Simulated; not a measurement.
Output of an unnamed-code run (abridged):

```
WARN dft: RAYON_NUM_THREADS=1 ignored (pool sized by the plan → 1); use --threads N
Pseudopotentials: kind: paw
Pseudopotential: Mg, paw, valence charge 10
Pseudopotential: Se, paw, valence charge 16
Crystal: 2 atoms, lattice volume = 51.558 Å³
Basis set: ecut = 420 eV, 965 PW (Γ), exchange–correlation on 60×60×60 points (8 copies of the dense FFT grid, shifted against one another)
Bands: 17, of which v1, the nominal top of the filled ones, is band 13 counted from 1 (12 counted from 0)
Symmetry: 6 space group operations
Space group: R3m (ITA 160), of the structure as read, at distance tolerance 3.7e-5 Å
k-points: 44 of 343 (time reversal used)
PAW frozen core: Mg, regenerated for the run's functional, and the local potential with it
PAW frozen core: Se, regenerated for the run's functional, and the local potential with it
Initial density: superposition of atomic densities (neutral atoms: chi_scale 0, normalization atom), corrected by the library's trained network
Initial wavefunctions: pseudopotential atomic-orbital guess
Eigensolver: davidson
Functional: x = pbesol(κ = 0.804, μ = 0.12345679012345678), c = pbesol(β = 0.046)
SCF iter   1: F=—  HF=-7338.676247 eV  |F-HF|=—  |Δ(HF+E_count)|=         —  Δρ=2.08e-3  dr2=3.16e-3  ethr=1.77e-3  ⟨swp⟩=6.0  Hψ=3637  notcnv=0
all-band conjugate gradients solve this SCF's bands
preconditioner: auto → none
SCF iter   2: F=—  HF=-7338.674854 eV  |F-HF|=—  |Δ(HF+E_count)|=   1.39e-3  Δρ=9.16e-4  dr2=2.62e-4  ethr=1.22e-5  ⟨swp⟩=2.0  Hψ=1443  notcnv=0
SCF iter   3: F=—  HF=-7338.674852 eV  |F-HF|=—  |Δ(HF+E_count)|=   2.29e-6  Δρ=2.61e-4  dr2=2.38e-5  ethr=1.01e-6  ⟨swp⟩=2.0  Hψ=1144  notcnv=0
SCF iter   4: F=—  HF=-7338.674861 eV  |F-HF|=—  |Δ(HF+E_count)|=   8.84e-6  Δρ=6.91e-5  dr2=1.22e-6  ethr=9.14e-8  ⟨swp⟩=2.0  Hψ=893  notcnv=0
iter 5 did not close the SCF: its close was put off for the readings that it lacked (scf_convergence_deferred on its scf_iter line)
SCF iter   5: F=-7338.674861 eV  HF=-7338.674861 eV  |F-HF|=3.10e-8  |Δ(HF+E_count)|=   6.43e-7  Δρ=7.12e-6  dr2=2.87e-8  ethr=4.69e-9  ⟨swp⟩=2.6  Hψ=1130  notcnv=0
SCF iter   6: F=-7338.674861 eV  HF=-7338.674861 eV  |F-HF|=9.56e-10  |Δ(HF+E_count)|=   1.37e-8  Δρ=1.70e-6  dr2=7.86e-10  ethr=1.10e-10  ⟨swp⟩=2.0  Hψ=2772  notcnv=0
SCF 1 converged in 6 iterations: F = -7338.674861 eV  dr2 = 7.86e-10
SCF converged after 6 iterations
Free energy (F): -7338.674861 eV
Harris-Foulkes:  -7338.674861 eV  (|F-HF|=9.56e-10)
Internal energy: -7338.674861 eV  (E = F + TS)
E sigma→0 (E₀):  -7338.674861 eV
Fermi energy:    5.608287 eV
--- Per-component energies (eV) ---
  E_band       = -769.453492
  E_kinetic    = 196.043930
  E_local      = -4386.980269  (includes V_loc(G=0)·N_el)
  E_nonlocal   = -497.578696
  E_hartree    = 1931.550770
  E_xc         = -132.875733
  E_vxc        = -136.442624  (∫ρ·V_xc dr)
  E_paw        = -2148.380395  (= ΣΔE_a)
  E_vpaw       = 192.403334  (= ΣTr[D̂ρ^β])
  E_aug_tail   = -0.000596  (compensation charges beyond the density's cutoff)
  E_ewald      = -2301.521186
  E_core_change = 1.067313  (= ΣΔE_core)
  E_smearing   = -0.000000  (= −TS)
  E_closure    = 0.000000  (closes the sum)
  Σ components = -7338.674861   (vs F -7338.674861, Δ=0.00e0)
--- Forces (eV/Å), atoms counted from 1 ---
  atom   1  Mg    -0.16520930    -0.16520930    -0.16520930
  atom   2  Se     0.16521067     0.16521067     0.16521067
  max |Σ_I F_I| component: 1.37e-6 eV/Å
--- Stress (GPa, compression-positive) ---
        0.767858       0.595878       0.595878
        0.595878       0.767858       0.595878
        0.595878       0.595878       0.767858
  P = ⅓ Tr σ = 0.7679 GPa (7.679 kbar)
  The stress holds the Pulay correction. Without it, at fixed plane waves, as pw.x and ABINIT print it: P = 0.7595 GPa
--- Band table (eV; the first three rows and the last of 44) ---
  k-point 0: bands = ["-69.6897", "-41.3254", "-41.3228", "-41.3228", "-41.3183", "-41.3183", "-36.6337", "-36.6337", "-36.6292", "-7.4382", "4.1822", "4.2925", "4.2925", "6.8361", "11.3667", "11.3667", "11.3952"]
  k-point 1: bands = ["-69.6897", "-41.3254", "-41.3228", "-41.3228", "-41.3183", "-41.3183", "-36.6340", "-36.6338", "-36.6293", "-7.3394", "3.2930", "4.1178", "4.2138", "7.7537", "11.1780", "11.5609", "11.6207"]
  k-point 2: bands = ["-69.6897", "-41.3253", "-41.3228", "-41.3226", "-41.3183", "-41.3183", "-36.6348", "-36.6339", "-36.6295", "-7.0995", "1.9257", "3.9567", "4.0523", "8.4785", "11.4820", "11.5847", "11.6287"]
  k-point 43: bands = ["-69.6897", "-41.3250", "-41.3226", "-41.3226", "-41.3184", "-41.3184", "-36.6344", "-36.6341", "-36.6312", "-6.8009", "1.0608", "3.2888", "3.8029", "9.1723", "10.4043", "11.6705", "12.7558"]
```

The structure:

```
CELL_PARAMETERS angstrom
      0.00000     2.95409     2.95409
      2.95409     0.00000     2.95409
      2.95409     2.95409     0.00000
ATOMIC_POSITIONS crystal
  Mg 0.00489 0.00489 0.00489
  Se 0.25000 0.25000 0.25000
```

Problem. What input produced this log?

Solution. Other spellings and defaults could give the same log, and not every line can be read from it. The input that was run (DFT, PBEsol, plane waves, default PAW files made with PBE):

Unnamed-code input:
```yaml
crystal:
  lattice:
    - [0.000000, 2.954085, 2.954085]
    - [2.954085, 0.000000, 2.954085]
    - [2.954085, 2.954085, 0.000000]
  atoms:
    - { symbol: Mg, position: [0.004886, 0.004886, 0.004886] }
    - { symbol: Se, position: [0.250000, 0.250000, 0.250000] }
basis:
  ecutwfc: 420.0 eV
kpoints:
  mp_grid:
    grid: [7, 7, 7]
hamiltonian:
  xc: pbesol
  pseudopotentials:
    kind: paw
scf:
  occupations:
    method: fermi_dirac
    width: 0.05 eV
output:
  forces: true
  eigenvalues: true
  stress: true
```

The starting cell comes from a database of computed structures (which also holds hypothetical and non-ambient phases and stackings), without a prior relaxation at this level. Its lattice was rescaled by up to half a per cent. One atom was moved a little off its site on purpose. The unnamed code's pressure includes its estimate of the finite-basis (Pulay) stress.

The unnamed code is a first-principles code.
